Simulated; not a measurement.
**(Ge)7/(AlP)7 zinc blende (110) superlattice on GaAs (the substrate's cell is 0.1 % off cubic on its mesh, so the two in-plane strains differ)**

A (110) superlattice of 7 layers of Ge and 7 of AlP (both in the zinc blende type), in-plane lattice that of GaAs; the cell holds Ge14Al7P7; the substrate's cell, relaxed on its own mesh, departs from cubic by 0.1 %. Offsets are the edge of AlP less that of Ge.

Levels used, each named beside its values: PBE (plane waves to 420 eV, PAW); HSE06 (plane waves to 420 eV, PAW); HSE06 with spin-orbit coupling (plane waves to 420 eV, PAW). Geometries and values that name no level are of the first. Values not marked SOC have no spin–orbit coupling; PBE gaps are too small against experiment. Its k-point mesh 8×6×1, Fermi–Dirac width 0.01 eV. HSE06 ran on meshes of its own (4×3×1, 5×4×5, 4×3×4, 4×3×5); its edges and gaps are taken over the mesh and over extra points off it, mostly where PBE has its edges.

| Property | Result |
|---|---|
| period | 27.64 Å |
| in-plane lattice vector | 4.064 Å |
| strain of bulk Ge held on this lattice, in plane and along the normal | -0.24 and -0.34 %, then +0.22 % |
| strain of bulk AlP held on this lattice, in plane and along the normal | +4.35 and +4.24 %, then -2.16 % |
| PBE gap of the superlattice over the mesh and listed points off it | 0.27 eV |
| HSE06 gap of the superlattice over the mesh and listed points off it | 0.87 eV |
| HSE06+SOC gap of the superlattice over the mesh and listed points off it | 0.83 eV |
| valence offset with the HSE06 line-up | -1.36 eV |
| conduction offset with the HSE06 line-up | +0.39 eV |
| valence offset (HSE06+SOC) | -1.45 eV |
| conduction offset (HSE06+SOC) | +0.37 eV |
| alignment (HSE06+SOC) | type I (straddling) |

```yaml
crystal:
  lattice:
    - [4.06417, 0.00000, 0.00000]
    - [0.00000, 5.74176, 0.00000]
    - [0.00000, 0.00000, 27.64397]
  atoms:
    - { symbol: Ge, position: [0.00000, 0.99197, 0.00190] }
    - { symbol: Ge, position: [0.50000, 0.24568, 0.99953] }
    - { symbol: Ge, position: [0.50000, 0.47830, 0.07517] }
    - { symbol: Ge, position: [0.00000, 0.73008, 0.07452] }
    - { symbol: Ge, position: [0.00000, 0.98157, 0.14840] }
    - { symbol: Ge, position: [0.50000, 0.23210, 0.14901] }
    - { symbol: Ge, position: [0.50000, 0.48149, 0.22248] }
    - { symbol: Ge, position: [0.00000, 0.73199, 0.22248] }
    - { symbol: Ge, position: [0.00000, 0.98157, 0.29657] }
    - { symbol: Ge, position: [0.50000, 0.23210, 0.29596] }
    - { symbol: Ge, position: [0.50000, 0.47830, 0.36980] }
    - { symbol: Ge, position: [0.00000, 0.73008, 0.37045] }
    - { symbol: Ge, position: [0.00000, 0.99197, 0.44307] }
    - { symbol: Ge, position: [0.50000, 0.24568, 0.44544] }
    - { symbol: Al, position: [0.50000, 0.51869, 0.51626] }
    - { symbol: P, position: [0.00000, 0.75939, 0.51603] }
    - { symbol: Al, position: [0.00000, 0.02203, 0.58441] }
    - { symbol: P, position: [0.50000, 0.26238, 0.58518] }
    - { symbol: Al, position: [0.50000, 0.51910, 0.65380] }
    - { symbol: P, position: [0.00000, 0.76185, 0.65321] }
    - { symbol: Al, position: [0.00000, 0.01869, 0.72248] }
    - { symbol: P, position: [0.50000, 0.26154, 0.72248] }
    - { symbol: Al, position: [0.50000, 0.51910, 0.79116] }
    - { symbol: P, position: [0.00000, 0.76185, 0.79175] }
    - { symbol: Al, position: [0.00000, 0.02203, 0.86056] }
    - { symbol: P, position: [0.50000, 0.26238, 0.85979] }
    - { symbol: Al, position: [0.50000, 0.51869, 0.92871] }
    - { symbol: P, position: [0.00000, 0.75939, 0.92894] }
```
